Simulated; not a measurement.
**Y-slab (√7×√7) on MoS2 (3×3), started at parallel, no shift (MoS2 trigonal-prismatic (1H); layers strained to one cell); the local minimum reached from a spacing of 2.9 Å, and another start can end elsewhere**

These are PBE+D3(BJ) (plane waves to 420 eV, PAW) values and carry that method's errors. Scalar-relativistic, without spin–orbit coupling; the runs are not spin-polarised. Its k-point mesh 4×4×1, Fermi–Dirac width 0.05 eV. A dipole correction is on. The cell was fixed, and the upper two Y layers could relax only in height.

* **height from the topmost S atom to the lowest Y atom (both facing layers are rumpled, so their mean planes lie further apart)**: 1.89 Å
* **step of the vacuum level across the stack (top less bottom)**: -1.34 eV
* **in-plane strain of Y-slab against the same thin slab relaxed alone**: +0.9 %
* **interaction energy of the frozen layers**: -145.8 meV/Å²
* **interaction energy without the D3 term at this geometry**: -97.5 meV/Å²
* **work functions of the lower and upper faces**: 4.64 and 3.29 eV
* **estimate of the barrier from a rigid shift of the sheet's edges**: withheld, since binding this strong or this close can mix the sheet's bands with the metal's
* **work function of the free Y-slab face**: 3.31 eV
* **electron barrier by the Schottky–Mott rule, from the layers frozen as in the stack**: -0.96 eV

```yaml
crystal:
  lattice:
    - [9.46195, 0.00000, 0.00000]
    - [-4.73097, 8.19429, 0.00000]
    - [0.00000, 0.00000, 32.45000]
  atoms:
    - { symbol: S, position: [0.21745, 0.10371, 0.28768] }
    - { symbol: S, position: [0.21984, 0.43659, 0.28569] }
    - { symbol: S, position: [0.21675, 0.78016, 0.28569] }
    - { symbol: S, position: [0.55951, 0.11302, 0.28426] }
    - { symbol: S, position: [0.55350, 0.44049, 0.28426] }
    - { symbol: S, position: [0.56341, 0.78325, 0.28569] }
    - { symbol: S, position: [0.89629, 0.11374, 0.28768] }
    - { symbol: S, position: [0.88698, 0.44650, 0.28426] }
    - { symbol: S, position: [0.88626, 0.78255, 0.28768] }
    - { symbol: Mo, position: [0.11485, 0.21857, 0.33613] }
    - { symbol: Mo, position: [0.10834, 0.55280, 0.33195] }
    - { symbol: Mo, position: [0.10372, 0.88515, 0.33613] }
    - { symbol: Mo, position: [0.44503, 0.21853, 0.33325] }
    - { symbol: Mo, position: [0.44720, 0.55554, 0.33195] }
    - { symbol: Mo, position: [0.44446, 0.89166, 0.33195] }
    - { symbol: Mo, position: [0.78147, 0.22650, 0.33325] }
    - { symbol: Mo, position: [0.77350, 0.55497, 0.33325] }
    - { symbol: Mo, position: [0.78143, 0.89628, 0.33613] }
    - { symbol: S, position: [0.23368, 0.09850, 0.39036] }
    - { symbol: S, position: [0.22853, 0.45300, 0.38300] }
    - { symbol: S, position: [0.22446, 0.77147, 0.38300] }
    - { symbol: S, position: [0.56134, 0.10978, 0.38130] }
    - { symbol: S, position: [0.54844, 0.43866, 0.38130] }
    - { symbol: S, position: [0.54700, 0.77554, 0.38300] }
    - { symbol: S, position: [0.90150, 0.13519, 0.39036] }
    - { symbol: S, position: [0.89022, 0.45156, 0.38130] }
    - { symbol: S, position: [0.86481, 0.76632, 0.39036] }
    - { symbol: Y, position: [0.16498, 0.24615, 0.44858] }
    - { symbol: Y, position: [0.33333, 0.66667, 0.45179] }
    - { symbol: Y, position: [0.46094, 0.12534, 0.45719] }
    - { symbol: Y, position: [0.66439, 0.53906, 0.45719] }
    - { symbol: Y, position: [0.75385, 0.91883, 0.44858] }
    - { symbol: Y, position: [0.87466, 0.33561, 0.45719] }
    - { symbol: Y, position: [0.08117, 0.83502, 0.44858] }
    - { symbol: Y, position: [0.23459, 0.04920, 0.54183] }
    - { symbol: Y, position: [0.38672, 0.47890, 0.53726] }
    - { symbol: Y, position: [0.52110, 0.90783, 0.53726] }
    - { symbol: Y, position: [0.66667, 0.33333, 0.54477] }
    - { symbol: Y, position: [0.81460, 0.76541, 0.54183] }
    - { symbol: Y, position: [0.95080, 0.18540, 0.54183] }
    - { symbol: Y, position: [0.09217, 0.61328, 0.53726] }
    - { symbol: Y, position: [0.19048, 0.23810, 0.62799] }
    - { symbol: Y, position: [0.33333, 0.66667, 0.62652] }
    - { symbol: Y, position: [0.47619, 0.09524, 0.62860] }
    - { symbol: Y, position: [0.61905, 0.52381, 0.62860] }
    - { symbol: Y, position: [0.76190, 0.95238, 0.62799] }
    - { symbol: Y, position: [0.90476, 0.38095, 0.62860] }
    - { symbol: Y, position: [0.04762, 0.80952, 0.62799] }
    - { symbol: Y, position: [0.23810, 0.04762, 0.71363] }
    - { symbol: Y, position: [0.38095, 0.47619, 0.71349] }
    - { symbol: Y, position: [0.52381, 0.90476, 0.71349] }
    - { symbol: Y, position: [0.66667, 0.33333, 0.71406] }
    - { symbol: Y, position: [0.80952, 0.76190, 0.71363] }
    - { symbol: Y, position: [0.95238, 0.19048, 0.71363] }
    - { symbol: Y, position: [0.09524, 0.61905, 0.71349] }
```
